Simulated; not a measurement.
Here is the system:

```yaml
crystal:
  lattice:
    - [3.21873, -7.22791, 0.00000]
    - [3.21873, 7.22791, 0.00000]
    - [0.00000, 0.00000, 5.96014]
  atoms:
    - { symbol: Rb, position: [0.78822, 0.21178, 0.25000] }
    - { symbol: Rb, position: [0.21178, 0.78822, 0.75000] }
    - { symbol: Rb, position: [0.42049, 0.57951, 0.25000] }
    - { symbol: Rb, position: [0.57951, 0.42049, 0.75000] }
    - { symbol: P, position: [0.93729, 0.72529, 0.25000] }
    - { symbol: P, position: [0.06271, 0.27471, 0.75000] }
    - { symbol: P, position: [0.72529, 0.93729, 0.75000] }
    - { symbol: P, position: [0.27471, 0.06271, 0.25000] }
    - { symbol: Pd, position: [0.00000, 0.00000, 0.00000] }
    - { symbol: Pd, position: [0.00000, 0.00000, 0.50000] }
```

No spin polarisation.

Method: Kohn–Sham DFT with the PBEsol functional, run with PAW and 420 eV plane waves, spin-orbit coupling left out, earlier PAW set. Settings: 6×6×6 k-points, 0.05 eV Fermi–Dirac smearing.

Problem. Predict the band gap, valence-band top at Γ, gap character and space group.

Solution. The band gap is 1.00 eV and the valence-band top at Γ (three highest levels, from the VBM) is 0.00, -0.56, -0.89 eV. The gap character is indirect, Γ → k = (0.167, 1/3, 1/3) in the run's primitive reciprocal basis and the space group comes out as Cmcm (No. 63).

The cells carry an imposed strain or load. No phonon test of stability was made. The cell was made from Rb₂PdP₂ (space group Cmcm, No. 63; a cell from a computed database, its experimental status unchecked) by this change: uniaxial strain ε_xx = −0.94 %.
